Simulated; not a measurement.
Structures of equal composition on the (111)A surface of zinc-blende InSb (In plane on top): 2x2 Al adatom at H3; 2x2 Al adatom at T4. The slabs share one bottom face, and each structure is named by its start. These are constructed structures in small cells; real faces may alloy, dewet or reconstruct in larger ones, and not all known structures of the face are among them. Slabs of about 16 Å with all that they carry, Fermi-Dirac smearing of 0.025 eV. Bottom of the slabs: H caps. Relaxed from the named starts with such symmetry as they have, on meshes of like density; energies extrapolated to zero smearing; no spin-orbit coupling, no U. Spin-polarised runs, if any, are marked in brackets, and their order is one that fits the cell; the others ran without spin.

Host crystal: zinc-blende InSb, a metal or without a clear band gap (PBE, scalar-relativistic without spin-orbit coupling).

The numbers are results of PBE (plane waves to 420 eV, PAW), not measurements.

**Question.** Rank these by energy per 1x1 cell (lowest first), as PBE gives it.

**Answer.** 2x2 Al adatom at T4 (0.000 eV, no gap over 0.04 eV on the mesh), 2x2 Al adatom at H3 (0.030 eV, no gap over 0.04 eV on the mesh)
